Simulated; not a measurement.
An input for (MgSe)6/(LaN)6 rock salt (001) superlattice on LaN:

Input:
```yaml
crystal:
  lattice:
    - [3.754912352, 0.0, 0.0]
    - [0.0, 3.754912352, 0.0]
    - [0.0, 0.0, 32.822279599]
  atoms:
    - { symbol: Mg, position: [0.0, 0.0, 0.0] }
    - { symbol: Se, position: [0.5, 0.5, 0.0] }
    - { symbol: Mg, position: [0.5, 0.5, 0.0857886] }
    - { symbol: Se, position: [0.0, 0.0, 0.0857886] }
    - { symbol: Mg, position: [0.0, 0.0, 0.1715771] }
    - { symbol: Se, position: [0.5, 0.5, 0.1715771] }
    - { symbol: Mg, position: [0.5, 0.5, 0.2573657] }
    - { symbol: Se, position: [0.0, 0.0, 0.2573657] }
    - { symbol: Mg, position: [0.0, 0.0, 0.3431542] }
    - { symbol: Se, position: [0.5, 0.5, 0.3431542] }
    - { symbol: Mg, position: [0.5, 0.5, 0.4289428] }
    - { symbol: Se, position: [0.0, 0.0, 0.4289428] }
    - { symbol: La, position: [0.0, 0.0, 0.5122761] }
    - { symbol: N, position: [0.5, 0.5, 0.5122761] }
    - { symbol: La, position: [0.5, 0.5, 0.5931542] }
    - { symbol: N, position: [0.0, 0.0, 0.5931542] }
    - { symbol: La, position: [0.0, 0.0, 0.6740324] }
    - { symbol: N, position: [0.5, 0.5, 0.6740324] }
    - { symbol: La, position: [0.5, 0.5, 0.7549105] }
    - { symbol: N, position: [0.0, 0.0, 0.7549105] }
    - { symbol: La, position: [0.0, 0.0, 0.8357886] }
    - { symbol: N, position: [0.5, 0.5, 0.8357886] }
    - { symbol: La, position: [0.5, 0.5, 0.9166667] }
    - { symbol: N, position: [0.0, 0.0, 0.9166667] }
basis:
  ecutwfc: 420
  ecutrho_ratio: 4
  xc_grid: 2
kpoints:
  mp_grid: { grid: [8, 8, 1] }
hamiltonian:
  xc: pbe
  dispersion: none
  pseudopotentials: { kind: paw }
scf:
  n_extra_bands: 19
  occupations: { method: fermi_dirac, width: 0.01 }
output:
  forces: true
  stress: true
  eigenstates:
    kpoints:
      - [0, 0, 0]
      - [0, 0, 0.5]
      - [0.5, 0.5, 0]
      - [0.5, 0, 0]
      - [0, 0.5, 0]
    e_range: [-4.0, 6.0]
    localisation: true
relax:
  f_tol: 0.02
  max_steps: 60
  cell: { fix: [a, b, angles], stress_tol: 0.08 }
```

These are PBE (plane waves to 420 eV, PAW) values and carry that method's errors. Scalar-relativistic, without spin–orbit coupling. Its k-point mesh 8×8×1, Fermi–Dirac width 0.01 eV.

What does the end of the output print (band table and long remarks left out, numbers rounded to eight decimals)?


```
SCF converged after 6 iterations
Free energy (F): -84191.586311 eV
Harris-Foulkes:  -84191.586311 eV  (|F-HF|=1.02e-10)
Internal energy: -84191.585396 eV  (E = F + TS)
E sigma→0 (E₀):  -84191.585854 eV
Entropy (-TS):   -0.000915 eV (-0.038 meV/atom)
Fermi energy:    9.780107 eV
--- Per-component energies (eV) ---
  E_band       = -4074.263581
  E_kinetic    = 3107.472398
  E_local      = -48694.908015  (includes V_loc(G=0)·N_el)
  E_nonlocal   = -2158.484956
  E_hartree    = 22596.311735
  E_xc         = -2009.632606
  E_vxc        = -2175.319454  (∫ρ·V_xc dr)
  E_paw        = -46481.152257  (= ΣΔE_a)
  E_vpaw       = 654.355998  (= ΣTr[D̂ρ^β])
  E_aug_tail   = -0.002999  (compensation charges beyond the density's cutoff)
  E_ewald      = -10551.188695
  E_smearing   = -0.000915  (= −TS)
  E_closure    = 0.000000  (closes the sum)
  Σ components = -84191.586311   (vs F -84191.586311, Δ=0.00e0)
--- Forces (eV/Å), atoms counted from 1 ---
  atom   1  Mg    0.00000000     0.00000000    -0.00085467
  atom   2  Se    0.00000000     0.00000000    -0.00090003
  atom   3  Mg     0.00000000    0.00000000     0.00106496
  atom   4  Se    0.00000000     0.00000000    -0.00068443
  atom   5  Mg     0.00000000    0.00000000     0.00046695
  atom   6  Se    0.00000000     0.00000000    -0.00009333
  atom   7  Mg    0.00000000     0.00000000    -0.00046695
  atom   8  Se     0.00000000    0.00000000     0.00009333
  atom   9  Mg    0.00000000     0.00000000    -0.00106496
  atom  10  Se     0.00000000    0.00000000     0.00068443
  atom  11  Mg     0.00000000    0.00000000     0.00085467
  atom  12  Se     0.00000000    0.00000000     0.00090003
  atom  13  La     0.00000000    0.00000000     0.00058868
  atom  14  N     0.00000000     0.00000000    -0.00173047
  atom  15  La     0.00000000    0.00000000     0.00021562
  atom  16  N     0.00000000     0.00000000    -0.00079610
  atom  17  La    0.00000000     0.00000000    -0.00074332
  atom  18  N     0.00000000     0.00000000    -0.00028939
  atom  19  La     0.00000000    0.00000000     0.00074332
  atom  20  N      0.00000000    0.00000000     0.00028939
  atom  21  La    0.00000000     0.00000000    -0.00021562
  atom  22  N      0.00000000    0.00000000     0.00079610
  atom  23  La    0.00000000     0.00000000    -0.00058868
  atom  24  N      0.00000000    0.00000000     0.00173047
  max |Σ_I F_I| component: 2.17e-19 eV/Å
--- Stress (GPa, compression-positive) ---
        2.391115       0.000000       0.000000
        0.000000       2.391115      0.000000
        0.000000      0.000000       0.014139
  P = ⅓ Tr σ = 1.5988 GPa (15.988 kbar)
--- Relaxed structure (12 steps of the walk, 11 accepted, 1 SCFs on fresh bases) ---
  F+E_penalty+E_count = -84191.58631142 eV   max|allowed force component| = 1.730e-3 eV/Å   (the final SCF, on the basis selected at the relaxed cell)
  cell:  # Å, volume = 466.3118 Å³
    - [3.75491235, 0.0, 0.0]
    - [0.0, 3.75491235, 0.0]
    - [0.0, 0.0, 33.07324076]
  atoms:
    - { symbol: Mg, position: [0.0, 0.0, -0.01307575] }
    - { symbol: Se, position: [0.50000000, 0.50000000, 0.00343244] }
    - { symbol: Mg, position: [0.50000000, 0.50000000, 0.08971283] }
    - { symbol: Se, position: [0.0, 0.0, 0.08511828] }
    - { symbol: Mg, position: [0.0, 0.0, 0.16937797] }
    - { symbol: Se, position: [0.50000000, 0.50000000, 0.17279788] }
    - { symbol: Mg, position: [0.50000000, 0.50000000, 0.25956485] }
    - { symbol: Se, position: [0.0, 0.0, 0.25614494] }
    - { symbol: Mg, position: [0.0, 0.0, 0.33922999] }
    - { symbol: Se, position: [0.50000000, 0.50000000, 0.34382453] }
    - { symbol: Mg, position: [0.50000000, 0.50000000, 0.44201857] }
    - { symbol: Se, position: [0.0, 0.0, 0.42551037] }
    - { symbol: La, position: [0.0, 0.0, 0.51522660] }
    - { symbol: N, position: [0.50000000, 0.50000000, 0.51580477] }
    - { symbol: La, position: [0.50000000, 0.50000000, 0.59362482] }
    - { symbol: N, position: [0.0, 0.0, 0.59247597] }
    - { symbol: La, position: [0.0, 0.0, 0.67476511] }
    - { symbol: N, position: [0.50000000, 0.50000000, 0.67564704] }
    - { symbol: La, position: [0.50000000, 0.50000000, 0.75417770] }
    - { symbol: N, position: [0.0, 0.0, 0.75329578] }
    - { symbol: La, position: [0.0, 0.0, 0.83531800] }
    - { symbol: N, position: [0.50000000, 0.50000000, 0.83646685] }
    - { symbol: La, position: [0.50000000, 0.50000000, 0.91371622] }
    - { symbol: N, position: [0.0, 0.0, 0.91313805] }
```

Cost: around 18 core-minutes (rough).
